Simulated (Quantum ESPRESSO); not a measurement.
A self-consistent single point of LaSbIr (Pnma, 12 atoms in the cell) with Quantum ESPRESSO.

Computed with PBEsol, GBRV 1.5 ultrasoft (PBESOL) pseudopotentials (plane waves; Quantum ESPRESSO 7.5).

```xyz
12
Lattice="7.5243 0.0000 0.0000 0.0000 4.6077 0.0000 0.0000 0.0000 7.9583" Properties=species:S:1:pos:R:3 pbc="T T T"
La     3.8990     1.1519     6.4370
La     3.6254     3.4558     1.5212
La     7.3875     3.4558     2.4579
La     0.1368     1.1519     5.5004
Sb     5.0662     1.1519     3.2980
Sb     2.4581     3.4558     4.6603
Sb     6.2203     3.4558     7.2771
Sb     1.3040     1.1519     0.6811
Ir     6.0133     1.1519     0.7380
Ir     1.5110     3.4558     7.2203
Ir     5.2732     3.4558     4.7171
Ir     2.2511     1.1519     3.2412
```

Reference input (self-consistent single point, DFT, PBEsol, plane waves, GBRV 1.5 ultrasoft (PBESOL) pseudopotentials): ecutwfc = 40 Ry; ecutrho = 320 Ry; occupations = smearing; smearing = gauss; degauss = 0.0147 Ry; K_POINTS = automatic 3 5 3 1 1 1; conv_thr = 1e-09 Ry; mixing_beta = 0.3. This run's input differs from it in these lines:

```diff
@@ -17,2 +17,3 @@
   degauss = 0.0147
+  nbnd = 82
 /
```

Log, with long lists cut:

```
     Self-consistent Calculation

     iteration #  1     ecut=    40.00 Ry     beta= 0.30

     negative rho (up, down):  1.458E+00 0.000E+00

     total energy              =   -1867.28021376 Ry
     estimated scf accuracy    <      23.46029246 Ry

     iteration #  2     ecut=    40.00 Ry     beta= 0.30

     negative rho (up, down):  1.505E+00 0.000E+00

     total energy              =   -1874.40384722 Ry
     estimated scf accuracy    <       8.69993669 Ry

     iteration #  3     ecut=    40.00 Ry     beta= 0.30

     negative rho (up, down):  1.556E+00 0.000E+00

     total energy              =   -1873.43160951 Ry
     estimated scf accuracy    <       2.57209135 Ry

   [... 16 blocks of this kind left out ...]

     iteration # 20     ecut=    40.00 Ry     beta= 0.30

     negative rho (up, down):  1.484E+00 0.000E+00

     total energy              =   -1874.53655470 Ry
     estimated scf accuracy    <       0.00000002 Ry

     iteration # 21     ecut=    40.00 Ry     beta= 0.30

     negative rho (up, down):  1.484E+00 0.000E+00
     End of self-consistent calculation

     the Fermi energy is    16.9581 ev

!    total energy              =   -1874.53655471 Ry
     estimated scf accuracy    <          8.1E-10 Ry
     smearing contrib. (-TS)   =      -0.00000000 Ry
     internal energy E=F+TS    =   -1874.53655471 Ry

     convergence has been achieved in  21 iterations

     negative rho (up, down):  1.484E+00 0.000E+00

     Forces acting on atoms (cartesian axes, Ry/au):

     atom    1 type  1   force =     0.00575932    0.00000000   -0.00057447
     atom    2 type  1   force =    -0.00575932   -0.00000000    0.00057447
     atom    3 type  1   force =    -0.00575932    0.00000000   -0.00057447
     atom    4 type  1   force =     0.00575932    0.00000000    0.00057447
     atom    5 type  2   force =     0.00033473    0.00000000    0.00469836
   [... lines left out ...]
     Total force =     0.022358     Total SCF correction =     0.000066
   [... lines left out ...]

     negative rho (up, down):  1.484E+00 0.000E+00
          total   stress  (Ry/bohr**3)                   (kbar)     P=      -14.77
  -0.00015956   0.00000000   0.00000000          -23.47        0.00        0.00
   0.00000000  -0.00001685   0.00000000            0.00       -2.48        0.00
   0.00000000   0.00000000  -0.00012486            0.00        0.00      -18.37

   JOB DONE.
```

The run converged in 21 iterations, but to wrong occupations: 82 bands just hold the 164 electrons, so every band is forced full at every k-point and the smearing can't act (its contribution is zero). The reference run has 98 bands and partly filled states, as a metal needs. The changes below, and the Fermi energy in the log, are artefacts of the missing empty bands. Against the reference run the free energy goes up by 43.6 meV/atom, the pressure goes from -1.72 to -1.48 GPa and the largest force goes from 0.065 to 0.214 eV/Å.

The starting cell comes from a database of computed structures (which also holds hypothetical and non-ambient phases and stackings), without a prior relaxation at this level. Its lattice was rescaled by a random factor within 2.5 % of one. Spin polarisation is off.

Cost on one core of a shared machine: roughly 10 min.
